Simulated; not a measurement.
Start of a relaxation of PtSe2 on WSe2 (WSe2 trigonal-prismatic (1H); PtSe2 octahedral (1T); layers strained to one cell):

```xyz
21
Lattice="6.5710 0.0000 0.0000 -3.2855 5.6906 0.0000 0.0000 0.0000 27.1800" Properties=species:S:1:pos:R:3 pbc="T T T"
Se     1.6427     0.9484     9.0000
Se     0.0000     3.7937     9.0000
Se     4.9282     0.9484     9.0000
Se     3.2855     3.7937     9.0000
W      0.0000     1.8969    10.6800
W     -1.6427     4.7422    10.6800
W      3.2855     1.8969    10.6800
W      1.6427     4.7422    10.6800
Se     1.6427     0.9484    12.3600
Se     0.0000     3.7937    12.3600
Se     4.9282     0.9484    12.3600
Se     3.2855     3.7937    12.3600
Se     0.0000     0.0000    15.5600
Se     0.0000     3.7937    15.5600
Se     3.2855     1.8969    15.5600
Pt    -1.0952     5.6906    16.8700
Pt     2.1903     3.7937    16.8700
Pt    -1.0952     1.8969    16.8700
Se    -2.1903     3.7937    18.1800
Se     1.0952     1.8969    18.1800
Se     1.0952     5.6906    18.1800
```

These are PBE+D3(BJ) (plane waves to 420 eV, PAW) values and carry that method's errors. No spin–orbit coupling. Its k-point mesh 6×6×1, Fermi–Dirac width 0.01 eV. A dipole correction is on.

Held fixed: the whole cell; free forces relaxed under 0.012 eV/Å.

Q: What does it relax into, and how much energy is released?

A: The energy falls by 0.054 eV, and the end has space group P3, which the start had and the run cannot lower; the largest move of an atom within the cell is 0.054 Å (Se14).

```xyz
21
Lattice="6.5710 0.0000 0.0000 -3.2855 5.6906 0.0000 0.0000 0.0000 27.1800" Properties=species:S:1:pos:R:3 pbc="T T T"
Se     1.6443     0.9492     9.0015
Se     0.0000     3.7937     9.0019
Se     4.9268     0.9494     9.0015
Se     3.2854     3.7920     9.0015
W      0.0003     1.8917    10.6851
W     -1.6473     4.7445    10.6851
W      3.2855     1.8969    10.6897
W      1.6471     4.7450    10.6851
Se     1.6435     0.9490    12.3772
Se     0.0000     3.7937    12.3463
Se     4.9273     0.9488    12.3772
Se     3.2856     3.7928    12.3772
Se     0.0000     0.0000    15.5794
Se     0.0000     3.7937    15.6142
Se     3.2855     1.8969    15.5788
Pt    -1.0960     5.6934    16.8592
Pt     2.1931     3.7931    16.8592
Pt    -1.0971     1.8948    16.8592
Se    -2.1877     3.7941    18.1369
Se     1.0936     1.8990    18.1369
Se     1.0941     5.6882    18.1369
```
